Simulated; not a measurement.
**Input and output of a self-consistent single point for RbSrCO3F (P3m1, 7 atoms in the cell) (unnamed code)**

Method of the run: PBEsol, default PAW files made with PBE (plane waves; the unnamed code).

Input:

Unnamed-code input:
```yaml
crystal:
  lattice:
    - [5.390965, 0.000000, 0.000000]
    - [-2.695482, 4.668712, 0.000000]
    - [0.000000, 0.000000, 4.879866]
  atoms:
    - { symbol: Rb, position_ang: [2.695485, 1.556236, 0.049999] }
    - { symbol: Sr, position_ang: [0.000000, 0.000000, 2.439933] }
    - { symbol: C, position_ang: [-0.000002, 3.112476, 2.439933] }
    - { symbol: O, position_ang: [0.000003, 4.419884, 2.439933] }
    - { symbol: O, position_ang: [1.132254, 2.458768, 2.439933] }
    - { symbol: O, position_ang: [-1.132248, 2.458768, 2.439933] }
    - { symbol: F, position_ang: [0.000000, 0.000000, 0.000000] }
basis:
  ecutwfc: 420.0
kpoints:
  mp_grid:
    grid: [5, 5, 5]
hamiltonian:
  xc: pbesol
  pseudopotentials:
    kind: paw
scf:
  occupations:
    method: fermi_dirac
    width: 0.02
output:
  forces: true
  eigenvalues: true
  stress: true
```

Log, with long lists cut:

```
WARN the atoms were moved onto the symmetric positions of the space group found under crystal.symmetry.tolerance 1.0e-5 (fractional …
WARN dft: RAYON_NUM_THREADS=1 ignored (pool sized by the plan → 1); use --threads N
Pseudopotentials: kind: paw
Pseudopotential: Rb, paw, valence charge 9
Pseudopotential: Sr, paw, valence charge 10
Pseudopotential: C, paw, valence charge 4
Pseudopotential: O, paw, valence charge 6
Pseudopotential: F, paw, valence charge 7
Crystal: 7 atoms, lattice volume = 122.821 Å³
Basis set: ecut = 420 eV, 2387 PW (Γ), exchange–correlation on 80×80×72 points (8 copies of the dense FFT grid, shifted against one another)
Bands: 31, of which v1, the nominal top of the filled ones, is band 24 counted from 1 (23 counted from 0)
Symmetry: 6 space group operations
Space group: P3m1 (ITA 156), of the structure as read, at distance tolerance 5.0e-5 Å
k-points: 19 of 125 (time reversal used)
PAW frozen core: Rb, regenerated for the run's functional, and the local potential with it
PAW frozen core: Sr, regenerated for the run's functional, and the local potential with it
PAW frozen core: C, regenerated for the run's functional, and the local potential with it
PAW frozen core: O, regenerated for the run's functional, and the local potential with it
PAW frozen core: F, regenerated for the run's functional, and the local potential with it
Initial density: superposition of atomic densities (neutral atoms: chi_scale 0, normalization atom), corrected by the library's trained network
Initial wavefunctions: pseudopotential atomic-orbital guess
Eigensolver: davidson
Functional: x = pbesol(κ = 0.804, μ = 0.12345679012345678), c = pbesol(β = 0.046)
SCF iter   1: F=—  HF=-9445.684378 eV  |F-HF|=—  |Δ(HF+E_count)|=         —  Δρ=9.00e-3  dr2=7.04e-2  ethr=1.77e-3  ⟨swp⟩=8.6  Hψ=3408  notcnv=0
all-band conjugate gradients solve this SCF's bands
preconditioner: auto → Resta (q_TF=auto, 2.333 Å⁻¹)
SCF iter   2: F=—  HF=-9445.666897 eV  |F-HF|=—  |Δ(HF+E_count)|=   1.75e-2  Δρ=2.06e-3  dr2=4.25e-3  ethr=1.47e-4  ⟨swp⟩=2.4  Hψ=1252  notcnv=0  defer=35
SCF iter   3: F=—  HF=-9445.667029 eV  |F-HF|=—  |Δ(HF+E_count)|=   1.32e-4  Δρ=7.83e-4  dr2=9.38e-4  ethr=8.85e-6  ⟨swp⟩=2.0  Hψ=1066  notcnv=0  defer=35
SCF iter   4: F=—  HF=-9445.667683 eV  |F-HF|=—  |Δ(HF+E_count)|=   6.55e-4  Δρ=4.45e-4  dr2=2.79e-4  ethr=1.95e-6  ⟨swp⟩=2.0  Hψ=797  notcnv=0  defer=35
SCF iter   5: F=—  HF=-9445.667929 eV  |F-HF|=—  |Δ(HF+E_count)|=   2.46e-4  Δρ=2.06e-4  dr2=6.34e-5  ethr=5.81e-7  ⟨swp⟩=2.0  Hψ=850  notcnv=0  defer=35
SCF iter   6: F=—  HF=-9445.668036 eV  |F-HF|=—  |Δ(HF+E_count)|=   1.07e-4  Δρ=4.36e-5  dr2=4.31e-6  ethr=1.32e-7  ⟨swp⟩=2.0  Hψ=997  notcnv=0  defer=35
SCF iter   7: F=—  HF=-9445.668045 eV  |F-HF|=—  |Δ(HF+E_count)|=   9.17e-6  Δρ=9.64e-6  dr2=1.38e-7  ethr=8.98e-9  ⟨swp⟩=2.0  Hψ=850  notcnv=0  defer=35
SCF iter   8: F=-9445.668045 eV  HF=-9445.668045 eV  |F-HF|=1.09e-8  |Δ(HF+E_count)|=   2.04e-7  Δρ=2.19e-6  dr2=4.73e-9  ethr=2.08e-10  ⟨swp⟩=11.0  Hψ=3094  notcnv=0
SCF 1 converged in 8 iterations: F = -9445.668045 eV  dr2 = 4.73e-9
SCF converged after 8 iterations
Free energy (F): -9445.668045 eV
Harris-Foulkes:  -9445.668045 eV  (|F-HF|=1.09e-8)
Internal energy: -9445.668045 eV  (E = F + TS)
E sigma→0 (E₀):  -9445.668045 eV
Fermi energy:    5.726942 eV
--- Per-component energies (eV) ---
  E_band       = -311.525972
  E_kinetic    = 1258.093799
  E_local      = -3484.316365  (includes V_loc(G=0)·N_el)
  E_nonlocal   = 623.522707
  E_hartree    = 1144.508302
  E_xc         = -645.449798
  E_vxc        = -738.274599  (∫ρ·V_xc dr)
  E_paw        = -5959.809933  (= ΣΔE_a)
  E_vpaw       = -259.577460  (= ΣTr[D̂ρ^β])
  E_aug_tail   = 0.009359  (compensation charges beyond the density's cutoff)
  E_ewald      = -2382.653542
  E_core_change = 0.427425  (= ΣΔE_core)
  E_smearing   = -0.000000  (= −TS)
  E_closure    = -0.000000  (closes the sum)
  Σ components = -9445.668045   (vs F -9445.668045, Δ=0.00e0)
--- Forces (eV/Å), atoms counted from 1 ---
  atom   1  Rb    -0.00000000    -0.00000000    -0.07645533
  atom   2  Sr    -0.00000000    -0.00000000     0.04655849
  atom   3  C     -0.00000000     0.00000000     0.00434172
  atom   4  O     -0.00000004    -0.72356797     0.00279657
  atom   5  O     -0.62662823     0.36178402     0.00279657
  atom   6  O      0.62662827     0.36178395     0.00279657
  atom   7  F      0.00000000     0.00000000     0.01716345
  max |Σ_I F_I| component: 1.97e-6 eV/Å
--- Stress (GPa, compression-positive) ---
       -4.469589      -0.000000      -0.000000
       -0.000000      -4.469589      -0.000000
       -0.000000      -0.000000      -2.802005
  P = ⅓ Tr σ = -3.9137 GPa (-39.137 kbar)
  The stress holds the Pulay correction. Without it, at fixed plane waves, as pw.x and ABINIT print it: P = -4.3676 GPa
--- Band table (eV; the first three rows and the last of 19) ---
  k-point 0: bands = ["-28.7763", "-21.1437", "-17.5561", "-17.2407", "-14.4545", "-14.4545", "-10.9857", "-10.8936", "-10.8936", "-5.3052", "-5.3052", "-5.2656", "-3.8575", "-1.6165", "-1.6165", "-1.4651", "1.1514", "1.1514", "1.3329", "2.3039", [...]
  k-point 1: bands = ["-28.7740", "-21.1417", "-17.5587", "-17.2955", "-14.4534", "-14.4534", "-10.8907", "-10.8907", "-10.8300", "-5.4050", "-5.3081", "-5.3081", "-3.6548", "-1.6422", "-1.6422", "-1.5420", "0.9732", "1.1126", "1.1126", "2.2979", [...]
  k-point 2: bands = ["-28.7704", "-21.1385", "-17.5629", "-17.3808", "-14.4517", "-14.4517", "-10.8860", "-10.8860", "-10.5725", "-5.5827", "-5.3130", "-5.3130", "-3.3625", "-1.6832", "-1.6832", "-1.6773", "0.4266", "1.0503", "1.0503", "2.2902", [...]
  k-point 18: bands = ["-28.7680", "-21.1341", "-17.5868", "-17.3893", "-14.5958", "-14.4501", "-10.7606", "-10.6895", "-10.5688", "-5.3750", "-5.3538", "-5.3002", "-3.2096", "-1.9624", "-1.6028", "-1.5922", "0.4021", "0.9492", "1.1577", "1.4220", [...]
```

The run converged in 8 iterations.

The starting cell comes from a database of computed structures (which also holds hypothetical and non-ambient phases and stackings), without a prior relaxation at this level. Its lattice was rescaled by up to half a per cent. One atom was moved a little off its site on purpose. With a pressure of about -4 GPa the cell is away from its equilibrium volume at this level. The unnamed code's pressure includes its estimate of the finite-basis (Pulay) stress.
